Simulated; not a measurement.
Start of a relaxation of TaS2-1T on TaS2-1T:

```
CELL_PARAMETERS angstrom
      3.34533     0.00000     0.00000
     -1.67267     2.89714     0.00000
      0.00000     0.00000    26.73400
ATOMIC_POSITIONS crystal
  S  0.66667 0.33333 0.33665
  Ta 0.00000 0.00000 0.38934
  S  0.33333 0.66667 0.44203
  S  0.66667 0.33333 0.55799
  Ta 0.33333 0.66667 0.61068
  S  0.00000 0.00000 0.66337
```

These are PBE+D3(BJ) (plane waves to 420 eV, PAW) values and carry that method's errors. Spin–orbit coupling is left out; the runs are not spin-polarised. Its k-point mesh 15×15×1, Fermi–Dirac width 0.05 eV. A dipole correction is on.

Held fixed: the whole cell; free forces relaxed under 0.012 eV/Å.

**Question.** What does it relax into, and how much energy is released?

**Answer.** The energy falls by 0.601 eV, and the end has space group P3m1, which the start had and the run cannot lower; the largest move of an atom within the cell is 0.139 Å (S4).

```
CELL_PARAMETERS angstrom
      3.34533     0.00000     0.00000
     -1.67267     2.89714     0.00000
      0.00000     0.00000    26.73400
ATOMIC_POSITIONS crystal
  S  0.66667 0.33333 0.33198
  Ta 0.00000 0.00000 0.38972
  S  0.33333 0.66667 0.44718
  S  0.66667 0.33333 0.55280
  Ta 0.33333 0.66667 0.61033
  S  0.00000 0.00000 0.66804
```
